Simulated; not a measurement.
C interstitial (CoAl (Pm-3m) host)

These are PBE, PAW (plane waves to 420 eV) values and carry that method's errors. Cell and caveats: 54-site cell; 4×4×4 shifted k-points; start: void with 2Al2Co nearest; no Hubbard U; energies good to tenths of an eV; the relaxation kept the symmetry of the starting site; relaxed from one start, so a lower configuration may exist.

Neighbours after relaxation, in Å: of the C atom: Co 1.70, Co 1.70, Al 2.08, Al 2.08, Al 2.09, Al 2.09.

The name describes the start; the neighbours show where the atoms ended.

| charge | moment (μB) | point group | largest move off a lattice site (Å) |
|---|---|---|---|
| 0 | not spin-polarised | D4h | 0.28 |

Point groups are those of the whole cell at tolerances of 0.03 and 0.1 Å ("near" where only the looser one holds); none is given for unsettled states.
